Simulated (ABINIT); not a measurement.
```xyz
4
Lattice="3.5276 0.0000 0.0000 0.0000 3.5276 0.0000 0.0000 0.0000 3.5276" Properties=species:S:1:pos:R:3 pbc="T T T"
Si     0.0000     0.0000     0.0500
Ni     0.0000     1.7638     1.7638
Ni     1.7638     0.0000     1.7638
Ni     1.7638     1.7638     0.0000
```

Level of theory: PBE, norm-conserving pseudopotentials (PseudoDojo nc-sr-05 PBE standard) (plane waves; ABINIT 10.0.3).

The set-up and first iterations of an ABINIT log for Ni3Si (P4mm, 4 atoms in the cell):

```
 Symmetries : space group P4 m m (# 99); Bravais tP (primitive tetrag.)

 -outvars: echo values of preprocessed input variables --------
            acell      6.6661033909E+00  6.6661033909E+00  6.6661033909E+00 Bohr
             ecut      4.90000000E+01 Hartree
           enunit           1
              ixc          11
         kptrlatt        4    0    0      0    4    0      0    0    4
          kptrlen      2.66644136E+01
            natom           4
            nband          30
            ngfft          45      45      45
             nkpt          18
            nstep          50
             nsym           8
           ntypat           2
           occopt           7
          spgroup          99
           tolvrs      1.00000000E-12
           tsmear      3.67493254E-03 Hartree
            typat      1  2  2  2
             xred      0.0000000000E+00  0.0000000000E+00  1.4174000006E-02
   [... lines left out ...]
                       5.0000000000E-01  0.0000000000E+00  5.0000000001E-01
                       5.0000000000E-01  5.0000000000E-01  0.0000000000E+00
            znucl       14.00000   28.00000

== DATASET  1 ==================================================================

 Exchange-correlation functional for the present dataset will be:
  GGA: Perdew-Burke-Ernzerhof functional - ixc=11
 Citation for XC functional:
  J.P.Perdew, K.Burke, M.Ernzerhof, PRL 77, 3865 (1996)

 Real(R)+Recip(G) space primitive vectors, cartesian coordinates (Bohr,Bohr^-1):
 R(1)=  6.6661034  0.0000000  0.0000000  G(1)=  0.1500127  0.0000000  0.0000000
 R(2)=  0.0000000  6.6661034  0.0000000  G(2)=  0.0000000  0.1500127  0.0000000
 R(3)=  0.0000000  0.0000000  6.6661034  G(3)=  0.0000000  0.0000000  0.1500127
 Unit cell volume ucvol=  2.9622120E+02 bohr^3
 Angles (23,13,12)=  9.00000000E+01  9.00000000E+01  9.00000000E+01 degrees

 getcut: wavevector=  0.0000  0.0000  0.0000  ngfft=  45  45  45
         ecut(hartree)=     49.000   => boxcut(ratio)=   2.09468

12 -101130 2 -1 1510                          pspcod,pspxc,lmax,lloc,mmax
     nproj     2     2     2

12 -101130 2 -1 1372                          pspcod,pspxc,lmax,lloc,mmax
     nproj     2     2     2

   3.94610305E+03                                ecore*ucvol(ha*bohr**3)

_setup2: Arith. and geom. avg. npw (full set) are    4846.516    4846.424
--- !BeginCycle
solver: {iscf: 7, nstep: 50, nline: 4, wfoptalg: 0, }
tolerances: {tolvrs: 1.00E-12, }
...

     iter   Etot(hartree)      deltaE(h)  residm     vres2
 ETOT  1  -501.66327012505    -5.017E+02 4.357E-01 1.207E+04
 ETOT  2  -498.30022363460     3.363E+00 8.509E-01 4.797E+04
 ETOT  3  -505.26323243833    -6.963E+00 8.514E-02 1.317E+04
 ETOT  4  -506.34374780878    -1.081E+00 2.667E-02 7.008E+03
 ETOT  5  -506.84226716167    -4.985E-01 5.614E-02 4.360E+03
```

How does the run end?

The run ended unconverged after 50 iterations. It gives no final result for the task that was set. The 30 bands are also too few for this metal with 58 electrons: ABINIT warns that the highest band is still full at some k-points, so the energy, Fermi level and forces below are not to be trusted, however small the last energy changes. The log goes on:

```
   [... 41 lines left out ...]
 ETOT 47  -507.66956895124    -1.479E-07 2.205E-06 9.312E-07
 ETOT 48  -507.66956910979    -1.586E-07 2.634E-06 2.562E-06
 ETOT 49  -507.66956928201    -1.722E-07 2.826E-06 1.314E-06
 ETOT 50  -507.66956947623    -1.942E-07 3.475E-06 4.516E-06

 Cartesian components of stress tensor (hartree/bohr^3)
  sigma(1 1)=  1.10854380E-04  sigma(3 2)=  0.00000000E+00
  sigma(2 2)=  1.10854380E-04  sigma(3 1)=  0.00000000E+00
  sigma(3 3)=  1.10003088E-04  sigma(2 1)=  0.00000000E+00
 scprqt:  WARNING -
  nstep=   50 was not enough SCF cycles to converge;
  potential residual=  4.516E-06 exceeds tolvrs=  1.000E-12

 ----iterations are completed or convergence reached----

 reduced coordinates (array xred) for    4 atoms
       0.000000000000      0.000000000000      0.014174000006
       0.000000000000      0.500000000000      0.500000000008
       0.500000000000      0.000000000000      0.500000000008
       0.500000000000      0.500000000000      0.000000000000
 cartesian forces (eV/Angstrom) at end:
    1     -0.00000000000000    -0.00000000000000    -0.23221668226368
    2     -0.00000000000000    -0.00000000000000     0.12575951239654
    3     -0.00000000000000    -0.00000000000000     0.12575951239654
    4     -0.00000000000000    -0.00000000000000    -0.01930234252940
 frms,max,avg= 8.4620761E-02 2.3221668E-01   0.000E+00  0.000E+00  1.378E-04 e/A
 length scales=  6.666103390900  6.666103390900  6.666103390900 bohr
   [... lines left out ...]
 Fermi (or HOMO) energy (eV) =  11.26652   Average Vxc (eV)= -13.43468
   [... lines left out ...]
internal            : -5.07669286838836E+02
'-kT*entropy'       : -2.82637390267926E-04
total_energy        : -5.07669569476227E+02
total_energy_eV     : -1.38143915290585E+04
band_energy         : -4.44229773980149E+01
...

-Cartesian components of stress tensor (GPa)         [Pressure= -3.2531E+00 GPa]
- sigma(1 1)=  3.26144791E+00  sigma(3 2)=  0.00000000E+00
- sigma(2 2)=  3.26144791E+00  sigma(3 1)=  0.00000000E+00
- sigma(3 3)=  3.23640204E+00  sigma(2 1)=  0.00000000E+00

 Calculation completed.
```

The starting cell has typed, rounded lattice constants, without a prior relaxation at this level. Its lattice was rescaled by up to half a per cent. One atom was moved a little off its site on purpose.

The run was DFT, PBE, plane waves, norm-conserving pseudopotentials (PseudoDojo nc-sr-05 PBE standard). Main settings of its input:

- pseudos = [Si.upf, Ni.upf]
- ecut = 49 Ha
- ixc = 11
- occopt = 7
- tsmear = 0.1 eV
- ngkpt = 4 4 4
- nshiftk = 1
- shiftk = 0 0 0
- potentials = PseudoDojo nc-sr-05 PBE standard
- nband = 30
- kptopt = 1
- nstep = 50
